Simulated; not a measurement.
Functionals compared on H on the 1x1 (10-10) surface of wurtzite AlN (cut with top plane Al + N), one in a 2x1 cell, started at the site 'top Al', in the program (plane waves, PAW). The structure was relaxed with PBE; the other rows are single points on it, each with its references at the same level. Cutoff 420 eV (500 eV for r2SCAN). The points keep PBE's geometry, so the relaxation of a polaron and the settling of charge on one site are left out. HSE06 used the coarser mesh 3x3x1.

Slab: 33 atoms, 8.9 Å thick at the start under the adsorbate (thin: gaps and levels are the slab's own); k 3x4x1, smearing 0.01 eV, dipole-corrected; 16 atoms held, the rest relaxed; start symmetry kept, larger cells not searched; spin-polarised, ending with about 1.0 μB a cell; orders that need a larger cell were not tried, no spin-orbit, no U, no dispersion correction. These notes are the PBE run's. RPBE: The program's check for a lower electronic state was not made. r2SCAN: The program's check for a lower electronic state was not made. HSE06: The program's check for a lower electronic state was not made. Adsorption energies are against ½ H2(g). A negative adsorption energy means that the adsorbate is more stable on the surface than in its reference.

| functional | adsorption energy (eV) | magnetic moment of the cell (μB) |
|---|---|---|
| PBE | 0.86 | 1.00 |
| RPBE | 0.85 | 1.00 |
| r2SCAN | [?] | 1.00 |
| HSE06 | 0.77 | 1.00 |

**Question.** What belongs in the gaps?

**Answer.** 
- r2SCAN, adsorption energy (eV): 0.68

The program is an electronic-structure code.
